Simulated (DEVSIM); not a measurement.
Device: Ti/Ta2O5/SiO2/n-Si capacitor, at 300 K.

```csv
layer (left to right),material,thickness (nm),Nd (cm⁻³)
1,Ta2O5,3.10,-
2,SiO2,0.740,-
3,Si,5700,1e16
```

Metal gate on the left, work function 4.33 eV. Fixed charge at the semiconductor interface -1.7e10 cm⁻² (in units of +e); no interface traps.

The device is made up for the run: typed textbook-type constants, with dimensions and the other settings drawn at random. Values at 300 K.

```
parameter      Ta2O5  SiO2       Si
-------------  -----  ----  -------
gap (eV)         4.4     9    1.124
affinity (eV)    3.3   0.9     4.05
permittivity      24   3.9     11.7
Nc (cm⁻³)          -     -  2.86e19
Nv (cm⁻³)          -     -   3.1e19
```

Model (solved in DEVSIM): 1D Poisson equation in equilibrium, Boltzmann statistics, complete ionisation; no quantum confinement or tunnelling. Metal contacts follow the ideal Schottky-Mott rule: no Fermi-level pinning, no interface dipoles.

Q: Tabulate band edges, carrier densities and field at -0.4 V on the gate.

A: Energies count from the Fermi level of the right contact; mesh points crowd at the junctions.

```json
[
 {"x (μm)": "0.000", "Ec (eV)": "1.430", "Ev (eV)": "-2.970", "n (cm⁻³)": "< 1e2", "p (cm⁻³)": "< 1e2", "field (V/cm)": "-17000"},
 {"x (μm)": "0.001051", "Ec (eV)": "1.428", "Ev (eV)": "-2.972", "n (cm⁻³)": "< 1e2", "p (cm⁻³)": "< 1e2", "field (V/cm)": "-17000"},
 {"x (μm)": "0.002285", "Ec (eV)": "1.426", "Ev (eV)": "-2.974", "n (cm⁻³)": "< 1e2", "p (cm⁻³)": "< 1e2", "field (V/cm)": "-17000"},
 {"x (μm)": "0.003271", "Ec (eV)": "3.823", "Ev (eV)": "-5.177", "n (cm⁻³)": "< 1e2", "p (cm⁻³)": "< 1e2", "field (V/cm)": "-100000"},
 {"x (μm)": "0.004102", "Ec (eV)": "0.666", "Ev (eV)": "-0.458", "n (cm⁻³)": "1.8e8", "p (cm⁻³)": "6.3e11", "field (V/cm)": "-37000"},
 {"x (μm)": "0.005887", "Ec (eV)": "0.660", "Ev (eV)": "-0.464", "n (cm⁻³)": "2.4e8", "p (cm⁻³)": "4.9e11", "field (V/cm)": "-36000"},
 {"x (μm)": "0.01016", "Ec (eV)": "0.644", "Ev (eV)": "-0.480", "n (cm⁻³)": "4.3e8", "p (cm⁻³)": "2.7e11", "field (V/cm)": "-36000"},
 {"x (μm)": "0.02481", "Ec (eV)": "0.594", "Ev (eV)": "-0.530", "n (cm⁻³)": "3.0e9", "p (cm⁻³)": "3.8e10", "field (V/cm)": "-33000"},
 {"x (μm)": "0.05432", "Ec (eV)": "0.502", "Ev (eV)": "-0.622", "n (cm⁻³)": "1.1e11", "p (cm⁻³)": "1.1e9", "field (V/cm)": "-29000"},
 {"x (μm)": "0.1191", "Ec (eV)": "0.347", "Ev (eV)": "-0.777", "n (cm⁻³)": "4.3e13", "p (cm⁻³)": "2700000", "field (V/cm)": "-19000"},
 {"x (μm)": "0.2744", "Ec (eV)": "0.213", "Ev (eV)": "-0.911", "n (cm⁻³)": "7.6e15", "p (cm⁻³)": "15000", "field (V/cm)": "-1700"},
 {"x (μm)": "0.8063", "Ec (eV)": "0.206", "Ev (eV)": "-0.918", "n (cm⁻³)": "1.0e16", "p (cm⁻³)": "12000", "field (V/cm)": "≈ 0"},
 {"x (μm)": "1.878", "Ec (eV)": "0.206", "Ev (eV)": "-0.918", "n (cm⁻³)": "1.0e16", "p (cm⁻³)": "12000", "field (V/cm)": "≈ 0"},
 {"x (μm)": "3.741", "Ec (eV)": "0.206", "Ev (eV)": "-0.918", "n (cm⁻³)": "1.0e16", "p (cm⁻³)": "12000", "field (V/cm)": "≈ 0"},
 {"x (μm)": "5.063", "Ec (eV)": "0.206", "Ev (eV)": "-0.918", "n (cm⁻³)": "1.0e16", "p (cm⁻³)": "12000", "field (V/cm)": "≈ 0"},
 {"x (μm)": "5.420", "Ec (eV)": "0.206", "Ev (eV)": "-0.918", "n (cm⁻³)": "1.0e16", "p (cm⁻³)": "12000", "field (V/cm)": "≈ 0"},
 {"x (μm)": "5.583", "Ec (eV)": "0.206", "Ev (eV)": "-0.918", "n (cm⁻³)": "1.0e16", "p (cm⁻³)": "12000", "field (V/cm)": "≈ 0"},
 {"x (μm)": "5.651", "Ec (eV)": "0.206", "Ev (eV)": "-0.918", "n (cm⁻³)": "1.0e16", "p (cm⁻³)": "12000", "field (V/cm)": "≈ 0"},
 {"x (μm)": "5.687", "Ec (eV)": "0.206", "Ev (eV)": "-0.918", "n (cm⁻³)": "1.0e16", "p (cm⁻³)": "12000", "field (V/cm)": "≈ 0"},
 {"x (μm)": "5.697", "Ec (eV)": "0.206", "Ev (eV)": "-0.918", "n (cm⁻³)": "1.0e16", "p (cm⁻³)": "12000", "field (V/cm)": "≈ 0"},
 {"x (μm)": "5.702", "Ec (eV)": "0.206", "Ev (eV)": "-0.918", "n (cm⁻³)": "1.0e16", "p (cm⁻³)": "12000", "field (V/cm)": "≈ 0"},
 {"x (μm)": "5.704", "Ec (eV)": "0.206", "Ev (eV)": "-0.918", "n (cm⁻³)": "1.0e16", "p (cm⁻³)": "12000", "field (V/cm)": "≈ 0"}
]
```
